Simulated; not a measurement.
## Response to strain in Hf

Take Hf in the hcp (Mg type) structure (space group P6_3/mmc, No. 194; relaxed with 0.1 eV smearing) as the base.

```yaml
crystal:
  lattice:
    - [3.20400, 0.00000, 0.00000]
    - [-1.60200, 2.77474, 0.00000]
    - [0.00000, 0.00000, 5.07257]
  atoms:
    - { symbol: Hf, position: [0.66667, 0.33333, 0.75000] }
    - { symbol: Hf, position: [0.33333, 0.66667, 0.25000] }
```

Cartesian axes are those of the cell as printed.

Strains are applied to the cell and any free atomic positions relax.

Level of theory: PBE (plane waves to 420 eV, PAW, no spin-orbit coupling).

Notes on the quantities. energy relative to the base: free energy F.

```
variant                      shortest interatomic distance  energy relative to the base
---------------------------  -----------------------------  ---------------------------
base                                               3.139 Å                   0 meV/atom
tensor shear ε_xz = +0.29 %                        3.132 Å                +0.1 meV/atom
tensor shear ε_xz = +2.00 %                        3.089 Å                +5.6 meV/atom
tensor shear ε_xz = +0.86 %                        3.117 Å                +1.0 meV/atom
tensor shear ε_xz = +1.14 %                        3.110 Å                +1.8 meV/atom
tensor shear ε_xz = +0.57 %                        3.124 Å                +0.5 meV/atom
tensor shear ε_xz = +1.43 %                        3.102 Å                +2.9 meV/atom
tensor shear ε_xz = +1.71 %                        3.096 Å                +4.1 meV/atom
```

No phonon test of stability was made. The final runs are not spin-polarised.

The program is a quantum-chemistry and plane-wave code.
